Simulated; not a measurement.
TmAu2 (I4/mmm, No. 139), treated with LDA (plane waves, PAW).

Run with plane-wave cutoff 500 eV, 22×22×22 k mesh, Fermi–Dirac smearing 0.1 eV, spin-polarised start, scalar-relativistic PAW data made under PBE.

Cell (relaxed at this level):

```xyz
3
Lattice="-1.8122 1.8122 4.4417 1.8122 -1.8122 4.4417 1.8122 1.8122 -4.4417" Properties=species:S:1:pos:R:3 pbc="T T T"
Tm     0.0000     0.0000     0.0000
Au     0.0000     0.0000     5.9260
Au     0.0000     0.0000     2.9574
```

Problem. What does this level give for the magnetic moment (largest site, within a sphere)?

Solution. 
magnetic moment (largest site, within a sphere): 1.42 μB

The run finds no gap.

Note: the magnetic order was assumed, not searched for or taken from measurement; the 4f shell is treated without U or exact exchange, so its levels and filling can be wrong.

Moments are spin moments.

Spin–orbit coupling is not included; it can shift volumes and moduli of such heavy elements.

Static lattice: no zero-point or thermal effects.

Cost on a shared machine: about 21 core-minutes (a rough figure).
